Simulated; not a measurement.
Surface energy of the (21-33) surface of hcp Cd in its 1x1 cell, outermost plane spacing 0.15 Å in the ideal cut, worked from total energies, which count from the potentials' own zero.

Computed with LDA, at the PBE geometry (plane waves to 420 eV, PAW).

Slab: 24 atoms, 9.8 Å thick at the start (thin: gaps and levels are the slab's own); k 6x5x1, smearing 0.1 eV, dipole-corrected; single point; on the structure that PBE left under its start's symmetry; no spin, no spin-orbit, no U.

| quantity | value |
|---|---|
| slab, Cd24 | -194822.6665 eV |
| bulk cell, Cd2, on the slab's in-plane mesh | -16235.6419 eV |
| area of one face | 51.739 Å² |

Question: What surface energy follows, as the mean over the slab's two faces?

Answer: the slab holds N = 12 bulk cells, so E(slab) − N·E(bulk) = 5.036 eV. Divided by 2A = 103.48 Å² this is 48.7 meV/Å², and with 1 eV/Å² = 16.02 J/m², γ = 0.78 J/m².
